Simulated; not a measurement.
Consider NbC in the rock salt structure (space group Fm-3m, No. 225; a = 4.482 Å; relaxed with 0.1 eV smearing).

All numbers come from plane-wave PAW DFT at the r2SCAN level (unnamed code 500 eV), no SOC.

For the base:

The pressure is 0.0 GPa.

It is then changed as follows: an isotropic linear strain of −0.71 %, atoms relaxed at fixed cell.

Question: What does the calculation give for the energy relative to the base and pressure after the change?

Answer: The energy rises by 5.1 meV/atom; the pressure goes from zero to 6.9 GPa.

Whether these cells are dynamically stable was not tested. The final runs are not spin-polarised. An odd electron count without spin: NbC.
